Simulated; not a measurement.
Worked example: self-consistent single point of a (100) slab of SnSb (cut from a parent of space group no. 225; 24 atoms in the cell) in the unnamed code.

Method: PBE (plane waves, PAW; the unnamed code).

The change in words: 3 x 1 x 1 supercell, mesh divided and rounded up; kpoints.mp_grid.grid: 7 7 1 → 3 7 1. Reference geometry:
```yaml
crystal:
  lattice:
    - [4.33456, 0.00000, 0.00000]
    - [-4.33456, 4.33456, 0.00000]
    - [0.00000, 0.00000, 23.19500]
  atoms:
    - { symbol: Sb, position: [0.00000, 0.00000, 0.30179] }
    - { symbol: Sb, position: [0.00000, 0.50000, 0.43393] }
    - { symbol: Sb, position: [0.00000, 0.00000, 0.56607] }
    - { symbol: Sb, position: [0.00000, 0.50000, 0.69821] }
    - { symbol: Sn, position: [0.00000, 0.00000, 0.43393] }
    - { symbol: Sn, position: [0.00000, 0.50000, 0.30179] }
    - { symbol: Sn, position: [0.00000, 0.00000, 0.69821] }
    - { symbol: Sn, position: [0.00000, 0.50000, 0.56607] }
```

Reference input (self-consistent single point, DFT, PBE, plane waves, default PAW files): kpoints.mp_grid.grid = 7 7 1; hamiltonian.xc = pbe; hamiltonian.pseudopotentials = {kind: paw} (the program's default PAW files); scf.occupations.method = fermi_dirac; scf.occupations.width = 0.1 eV. This run's input differs from it in these lines:

Unnamed-code input:
```diff
@@ -3,3 +3,3 @@
   lattice:
-    - [4.334565, 0.000000, 0.000000]
+    - [13.003695, 0.000000, 0.000000]
     - [-4.334565, 4.334565, 0.000000]
@@ -8,11 +8,27 @@
     - { symbol: Sb, position_ang: [0.000000, 0.000000, 6.999996] }
+    - { symbol: Sb, position_ang: [4.334561, 0.000000, 6.999996] }
+    - { symbol: Sb, position_ang: [8.669134, 0.000000, 6.999996] }
     - { symbol: Sb, position_ang: [-2.167282, 2.167282, 10.065006] }
+    - { symbol: Sb, position_ang: [2.167278, 2.167282, 10.065006] }
+    - { symbol: Sb, position_ang: [6.501852, 2.167282, 10.065006] }
     - { symbol: Sb, position_ang: [0.000000, 0.000000, 13.129994] }
+    - { symbol: Sb, position_ang: [4.334561, 0.000000, 13.129994] }
+    - { symbol: Sb, position_ang: [8.669134, 0.000000, 13.129994] }
     - { symbol: Sb, position_ang: [-2.167282, 2.167282, 16.195004] }
+    - { symbol: Sb, position_ang: [2.167278, 2.167282, 16.195004] }
+    - { symbol: Sb, position_ang: [6.501852, 2.167282, 16.195004] }
     - { symbol: Sn, position_ang: [0.000000, 0.000000, 10.065006] }
+    - { symbol: Sn, position_ang: [4.334561, 0.000000, 10.065006] }
+    - { symbol: Sn, position_ang: [8.669134, 0.000000, 10.065006] }
     - { symbol: Sn, position_ang: [-2.167282, 2.167282, 6.999996] }
+    - { symbol: Sn, position_ang: [2.167278, 2.167282, 6.999996] }
+    - { symbol: Sn, position_ang: [6.501852, 2.167282, 6.999996] }
     - { symbol: Sn, position_ang: [0.000000, 0.000000, 16.195004] }
+    - { symbol: Sn, position_ang: [4.334561, 0.000000, 16.195004] }
+    - { symbol: Sn, position_ang: [8.669134, 0.000000, 16.195004] }
     - { symbol: Sn, position_ang: [-2.167282, 2.167282, 13.129994] }
+    - { symbol: Sn, position_ang: [2.167278, 2.167282, 13.129994] }
+    - { symbol: Sn, position_ang: [6.501852, 2.167282, 13.129994] }
 kpoints:
-  mp_grid: { grid: [7, 7, 1] }
+  mp_grid: { grid: [3, 7, 1] }
 hamiltonian:
```

The program printed (abridged):

```
SCF iter   1: F=—  HF=-150102.081243 eV  |F-HF|=—  |Δ(HF+E_count)|=         —  Δρ=9.00e-4  dr2=1.04e-1  ethr=1.77e-3  ⟨swp⟩=18.3  Hψ=12211  notcnv=15  reapply=5
all-band conjugate gradients don't solve this SCF's bands from here on, since memory is short
preconditioner: auto → LDOS
iter 2 solved again at ethr=1.04e-6 eV; its pass at ethr=2.98e-5 eV (dr2=3.62e-3 eV) is discarded
   [... lines left out ...]
SCF iter   7: F=—  HF=-150102.111356 eV  |F-HF|=—  |Δ(HF+E_count)|=   1.04e-6  Δρ=5.59e-6  dr2=8.94e-7  ethr=6.89e-10  ⟨swp⟩=3.2  Hψ=5622  notcnv=0
SCF iter   8: F=-150102.111356 eV  HF=-150102.111356 eV  |F-HF|=1.66e-8  |Δ(HF+E_count)|=   1.16e-7  Δρ=1.43e-6  dr2=2.87e-8  ethr=1.41e-10  ⟨swp⟩=5.0  Hψ=6651  notcnv=0
the search or the solves at the SCF's close seem to have found levels that the self-consistency loop had missed (the run counts 2) …
SCF 1 converged in 8 iterations: F = -150102.111356 eV  dr2 = 2.87e-8
the last check of whether an eigenvalue changes by more than its tolerance under the output density was not made (no_room)
Free energy (F): -150102.111356 eV
Internal energy: -150101.593619 eV  (E = F + TS)
E sigma→0 (E₀):  -150101.852488 eV
Entropy (-TS):   -0.517736 eV (-21.572 meV/atom)
Fermi energy:    3.306933 eV
--- Forces (eV/Å), atoms counted from 1 ---
  atom   1  Sb     0.00000000    -0.00000000    -0.04786547
  atom   2  Sb    -0.00000000     0.00000000    -0.04786547
  atom   3  Sb    -0.00000000     0.00000000    -0.04786547
  atom   4  Sb     0.00000000     0.00000000    -0.35184692
  atom   5  Sb     0.00000000     0.00000000    -0.35184692
  atom   6  Sb     0.00000000    -0.00000000    -0.35184692
   [... lines left out ...]
  atom  24  Sn    -0.00000000    -0.00000000     0.34384720
--- Stress (GPa, compression-positive) ---
        0.275621       0.172637       0.000000
        0.172637       0.313015       0.000000
       -0.000000       0.000000       0.037780
  P = ⅓ Tr σ = 0.2088 GPa (2.088 kbar)
  The stress holds the Pulay correction. Without it, at fixed plane waves, as pw.x and ABINIT print it: P = 0.1911 GPa
```

The run converged in 8 iterations. Against the reference run the free energy drops by 1.8 meV/atom and the largest force moves little (0.354 to 0.352 eV/Å). The supercell repeats the same slab, so these differences aren't physical: 7 isn't divisible by 3, and the two meshes therefore sample the slab's bands at different k-points.

The starting cell comes from a database of published, mostly measured structures (it also holds non-ambient and calculated ones), without a prior relaxation at this level. The slab is cut from that crystal, and its faces are unrelaxed. Spin-orbit coupling is off.

The mesh has a lower symmetry than the crystal, so small forces and shears that the space group forbids can appear.

Cost on one core of a shared machine: roughly 5 min.
